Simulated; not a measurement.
Cell of BP-ML on SnS2 (SnS2 octahedral (1T); BP-ML is planar boron phosphide; BP-ML a predicted or substrate-bound sheet, here free; layers strained to one cell), atoms relaxed in a fixed cell:

```xyz
17
Lattice="6.3467 0.0000 0.0000 -3.1734 5.4964 0.0000 0.0000 0.0000 24.4100" Properties=species:S:1:pos:R:3 pbc="T T T"
S     -1.0498     5.4924     9.0023
S      2.1080     3.6594     9.0023
S     -1.0583     1.8411     9.0023
Sn     0.0000     0.0000    10.4770
Sn     0.0000     3.6643    10.4940
Sn     3.1734     1.8321    10.4859
S      1.0584     1.8243    11.9717
S      1.0643     5.5009    11.9717
S     -2.1227     3.6677    11.9717
B     -1.5868     4.5803    15.4077
B      0.0001     1.8321    15.4077
B      1.5867     4.5805    15.4077
B      3.1734     1.8321    15.4077
P      0.0000     0.0000    15.3841
P     -1.5861     2.7468    15.4020
P      3.1719     0.0002    15.4020
P      1.5876     2.7494    15.4020
```

All values below come from PBE+D3(BJ) (plane waves to 420 eV, PAW). Spin–orbit coupling is left out. Its k-point mesh 6×6×1, Fermi–Dirac width 0.01 eV. A dipole correction is on.

Question: Give the plane-averaged electrostatic potential energy of an electron along the normal (the smooth PAW potential), about its mean over the cell, from 5 Å under the lowest atom to 5 Å over the highest.

Answer: (z (Å), V (eV)): (4.068, 3.35); (4.204, 3.35); (4.475, 3.35); (4.611, 3.35); (4.746, 3.35); (5.018, 3.35); (5.153, 3.35); (5.289, 3.35); (5.560, 3.35); (5.696, 3.35); (5.831, 3.35); (6.102, 3.35); (6.238, 3.35); (6.509, 3.34); (6.645, 3.33); (6.781, 3.31); (7.052, 3.26); (7.187, 3.22); (7.323, 3.15); (7.594, 2.87); (7.730, 2.61); (7.865, 2.22); (8.137, 0.68); (8.272, -0.80); (8.408, -2.70); (8.679, -5.96); (8.815, -6.88); (8.950, -7.47); (9.222, -8.11); (9.357, -8.16); (9.493, -8.06); (9.764, -7.62); (9.900, -7.24); (10.035, -6.58); (10.306, -4.73); (10.442, -4.22); (10.713, -5.03); (10.849, -6.00); (10.984, -6.86); (11.256, -7.71); (11.391, -7.95); (11.527, -8.11); (11.798, -8.06); (11.934, -7.78); (12.069, -7.33); (12.341, -5.60); (12.476, -4.02); (12.612, -2.11); (12.883, 0.92); (13.019, 1.69); (13.154, 2.16); (13.425, 2.57); (13.561, 2.59); (13.697, 2.51); (13.968, 1.99); (14.104, 1.49); (14.375, -0.37); (14.510, -1.97); (14.646, -4.38); (14.917, -12.48); (15.053, -17.05); (15.188, -20.65); (15.460, -22.79); (15.595, -21.07); (15.731, -17.67); (16.002, -8.53); (16.138, -4.76); (16.273, -2.21); (16.545, 0.63); (16.680, 1.42); (16.816, 1.95); (17.087, 2.55); (17.223, 2.71); (17.358, 2.81); (17.629, 2.93); (17.765, 2.96); (17.901, 2.98); (18.172, 3.00); (18.307, 3.01); (18.579, 3.02); (18.714, 3.02); (18.850, 3.02); (19.121, 3.02); (19.257, 3.02); (19.392, 3.02); (19.664, 3.02); (19.799, 3.02); (19.935, 3.02); (20.206, 3.02); (20.342, 3.02)
